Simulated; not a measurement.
# Effect of electrons 3.0×10^21 cm⁻³ on C

The reference is C (space group R-3m, No. 166; a = 2.455 Å, c = 10.047 Å (hexagonal axes); rhombohedral graphite, a semimetal; layered, stacked along the Cartesian z axis).

Now apply this change: 0.0524 electrons added to each cell, a density of 3.0×10^21 cm⁻³, with a uniform compensating background at fixed cell and a 300 K Fermi–Dirac width.

Method: r2SCAN+rVV10, PAW, 500 eV (no spin-orbit coupling), earlier PAW set. Settings: 36×36×36 k-points, 0.0259 eV Fermi–Dirac smearing.

The Fermi level relative to the lowest conduction level on the k-mesh (positive inside the band; to 0.05 eV) amounts to +0.85 eV. The mesh misses the points where the bands touch and leaves a false gap of 0.23 eV, so the Fermi level lies roughly 0.1 eV further above the touching point than this figure says.

Cost of the whole job for the changed cell (relaxation, final SCF and bands): very roughly 3 core-minutes.

Carriers are added with a uniform compensating background; total energy and stress of such cells depend on the potential's zero and are not compared. Whether these cells are dynamically stable was not tested. The base started in C2/m and relaxed to R-3m at this level.
